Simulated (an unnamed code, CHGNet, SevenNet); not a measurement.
## ZrSiO4 (I4₁/amd, No. 141): lattice parameter c by level of theory

No measured value is used here.

```
level (code)     value (Å)
---------------  ---------
CHGNet 0.3.0         6.042
CHGNet-r²SCAN        6.006
SevenNet-l3i5        6.042
PBEsol (unnamed code)          ?
r²SCAN (unnamed code)      5.989
```

Task: What belongs in the gaps?

Result: 
- PBEsol (unnamed code), value (Å): 5.977

Cutoffs differ between the levels. The unnamed code's density-functional and Hartree–Fock values are scalar-relativistic unless marked +SOC, with PAW data made under PBE.

Machine-learned potentials (CHGNet 0.3.0, CHGNet-r²SCAN, SevenNet-l3i5) are trained on DFT data: a solid inside that data is no test of them.
